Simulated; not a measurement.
The starting structures come from a database of crystals and need not be the phases stable at ambient conditions.

By LDA and PBEsol, the system below comes out a metal.

Given:

```xyz
2
Lattice="3.1394 0.0000 0.0000 0.0000 6.1468 0.0000 0.0000 0.0000 3.0415" Properties=species:S:1:pos:R:3 pbc="T T T"
In     0.0078     0.0000     0.0000
Sb     2.3468     3.0734     0.0000
```

Space group of this cell: Pmm2. The cell is taken as given; by PBEsol its mean pressure is -2.6 GPa.

The current runs along the normal of the first two printed vectors. All runs by the program, plane waves and PAW, without spin-orbit coupling; the base is PBEsol.

| run | mean pressure (GPa) | G/A, both spins (10¹⁵ S/m²) |
|---|---|---|
| base | -2.6 | 0.89 |
| all lengths scaled by 0.98 | 0.2 | 0.95 |
| all lengths scaled by 1.02 | -4.5 | 0.87 |
| lda in place of pbesol | -3.9 | 0.90 |
| lengths across the current scaled by 0.98, ions clamped | -0.9 | … |
| lengths across the current scaled by 1.02, ions clamped | -3.8 | 0.89 |
| lengths along the current scaled by 0.97, ions clamped | -1.0 | … |
| lengths along the current scaled by 1.03, ions clamped | -3.7 | 0.86 |

Problem. Some entries are withheld; supply them.

Solution. 
- lengths across the current scaled by 0.98, ions clamped, G/A, both spins (10¹⁵ S/m²): 0.91
- lengths along the current scaled by 0.97, ions clamped, G/A, both spins (10¹⁵ S/m²): 0.93
